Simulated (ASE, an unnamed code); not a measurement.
A thermal frame of GaCo, cell Ga27Co27, brought to this temperature after a much hotter stage, at a temperature that wasn't checked against the liquidus, so perhaps supercooled [in the CHGNet run: it was liquid; mean temperature 1609 K (target 1600 K); density 7.30 g/cm³, volume +22 % from the start crystal's], from MD with the machine-learned potential CHGNet 0.3.0 in ASE at 1600 K. Method: PBE (plane waves, PAW; the unnamed code).

- plane-wave cutoff = 420 eV
- k-points = one point, (1/4, 1/4, 1/4)
- Fermi-Dirac width = 0.138 eV
- spin = not polarised; no spin-orbit coupling

A check of the k-sampling: on the last frame of the same run a denser mesh moved the PBE forces by 0.033 eV/Å rms, the static pressure by -0.03 GPa and the free energy by 0 meV/atom.

```yaml
crystal:
  lattice:
    - [9.24300, 0.00000, 0.00000]
    - [0.00000, 9.24300, 0.00000]
    - [0.00000, 0.00000, 9.24300]
  atoms:
    - { symbol: Ga, position: [0.10114, 0.29057, 0.19439] }
    - { symbol: Co, position: [0.09406, 0.95714, 0.21839] }
    - { symbol: Ga, position: [0.28032, 0.61733, 0.29232] }
    - { symbol: Co, position: [0.71721, 0.09170, 0.42503] }
    - { symbol: Ga, position: [0.07226, 0.29613, 0.58320] }
    - { symbol: Co, position: [0.89244, 0.80384, 0.53640] }
    - { symbol: Ga, position: [0.00858, 0.72409, 0.32886] }
    - { symbol: Co, position: [0.22491, 0.36937, 0.93597] }
    - { symbol: Ga, position: [0.96771, 0.55067, 0.58054] }
    - { symbol: Co, position: [0.04578, 0.14584, 0.37829] }
    - { symbol: Ga, position: [0.41889, 0.36299, 0.74705] }
    - { symbol: Co, position: [0.21306, 0.12030, 0.03426] }
    - { symbol: Ga, position: [0.33857, 0.91572, 0.10128] }
    - { symbol: Co, position: [0.89082, 0.76081, 0.05162] }
    - { symbol: Ga, position: [0.85204, 0.02952, 0.22021] }
    - { symbol: Co, position: [0.71850, 0.57585, 0.46666] }
    - { symbol: Ga, position: [0.01669, 0.98065, 0.97117] }
    - { symbol: Co, position: [0.99082, 0.72609, 0.83537] }
    - { symbol: Ga, position: [0.47977, 0.15039, 0.01270] }
    - { symbol: Co, position: [0.37711, 0.41410, 0.16334] }
    - { symbol: Ga, position: [0.49242, 0.06734, 0.46636] }
    - { symbol: Co, position: [0.33891, 0.12329, 0.24917] }
    - { symbol: Ga, position: [0.31337, 0.07059, 0.79552] }
    - { symbol: Co, position: [0.50281, 0.91528, 0.87318] }
    - { symbol: Ga, position: [0.40789, 0.62453, 0.98660] }
    - { symbol: Co, position: [0.09746, 0.47203, 0.35822] }
    - { symbol: Ga, position: [0.45055, 0.48213, 0.46976] }
    - { symbol: Co, position: [0.34705, 0.84337, 0.37680] }
    - { symbol: Ga, position: [0.21880, 0.57551, 0.76226] }
    - { symbol: Co, position: [0.30018, 0.26366, 0.43981] }
    - { symbol: Ga, position: [0.59286, 0.80026, 0.06016] }
    - { symbol: Co, position: [0.16218, 0.68091, 0.54143] }
    - { symbol: Ga, position: [0.18201, 0.96124, 0.48196] }
    - { symbol: Co, position: [0.06963, 0.91530, 0.71066] }
    - { symbol: Ga, position: [0.36558, 0.80087, 0.65441] }
    - { symbol: Co, position: [0.24286, 0.78671, 0.88984] }
    - { symbol: Ga, position: [0.63427, 0.39090, 0.02712] }
    - { symbol: Co, position: [0.69678, 0.07278, 0.97368] }
    - { symbol: Ga, position: [0.84491, 0.11658, 0.68073] }
    - { symbol: Co, position: [0.60970, 0.01520, 0.22722] }
    - { symbol: Ga, position: [0.94378, 0.25127, 0.90741] }
    - { symbol: Co, position: [0.53518, 0.10808, 0.69221] }
    - { symbol: Ga, position: [0.04692, 0.53858, 0.02050] }
    - { symbol: Co, position: [0.65114, 0.28850, 0.80821] }
    - { symbol: Ga, position: [0.82232, 0.31629, 0.34448] }
    - { symbol: Co, position: [0.57634, 0.25071, 0.30123] }
    - { symbol: Ga, position: [0.63363, 0.56571, 0.69015] }
    - { symbol: Co, position: [0.66683, 0.28791, 0.53489] }
    - { symbol: Ga, position: [0.80522, 0.54699, 0.16922] }
    - { symbol: Co, position: [0.70342, 0.63430, 0.91492] }
    - { symbol: Ga, position: [0.65221, 0.80414, 0.38062] }
    - { symbol: Co, position: [0.56549, 0.54543, 0.23640] }
    - { symbol: Ga, position: [0.75899, 0.85858, 0.84521] }
    - { symbol: Co, position: [0.62983, 0.87478, 0.60763] }
```

### Question
Give the forces on all atoms (eV/Å), the static pressure (no kinetic part).

### Answer

```csv
atom,Fx Fy Fz
Ga1,1.148 0.096 -1.567
Co2,0.718 -0.888 0.080
Ga3,0.704 0.496 -0.582
Co4,4.204 -1.780 1.270
Ga5,0.457 -0.170 0.510
Co6,-0.343 0.486 1.188
Ga7,-0.400 0.305 -1.264
Co8,-0.032 -0.191 0.276
Ga9,-2.177 -0.265 0.585
Co10,-0.912 0.348 0.646
Ga11,-0.723 -0.582 -0.377
Co12,-0.377 1.256 -1.150
Ga13,-0.056 -1.702 0.625
Co14,0.594 0.536 1.503
Ga15,0.997 -0.438 -0.715
Co16,0.810 -0.666 -1.272
Ga17,-0.271 -0.904 -0.582
Co18,0.186 -0.926 -0.952
Ga19,-1.662 1.450 0.733
Co20,-1.005 -1.595 -0.196
Ga21,-3.691 -1.002 -0.966
Co22,-0.019 -0.114 0.276
Ga23,-2.062 -0.038 -0.380
Co24,-0.859 -0.251 -1.541
Ga25,-0.106 -1.421 0.256
Co26,-1.163 -0.859 0.939
Ga27,0.512 -0.497 -0.136
Co28,2.500 -0.430 -1.399
Ga29,-0.465 -1.331 0.080
Co30,-0.036 0.767 0.358
Ga31,1.690 0.190 3.292
Co32,1.340 1.753 -0.597
Ga33,-1.801 1.095 0.993
Co34,-0.061 1.039 -0.305
Ga35,0.846 0.434 -0.151
Co36,-0.555 1.542 0.017
Ga37,-0.576 0.077 0.850
Co38,2.667 -0.010 -0.180
Ga39,-0.473 -0.602 -0.759
Co40,-2.405 -1.381 -1.999
Ga41,0.180 0.536 0.014
Co42,1.175 -0.162 1.632
Ga43,0.264 0.328 -0.126
Co44,1.397 0.081 -0.296
Ga45,1.642 0.932 -0.234
Co46,-1.648 1.879 -1.211
Ga47,0.179 -0.202 0.438
Co48,-1.316 2.208 2.471
Ga49,0.788 0.669 0.663
Co50,-0.199 -2.208 1.089
Ga51,0.036 -0.392 -1.825
Co52,-0.147 1.217 0.198
Ga53,0.740 1.034 -1.960
Co54,-0.235 0.252 1.739
```
- static pressure (no kinetic part) = 0.38 GPa
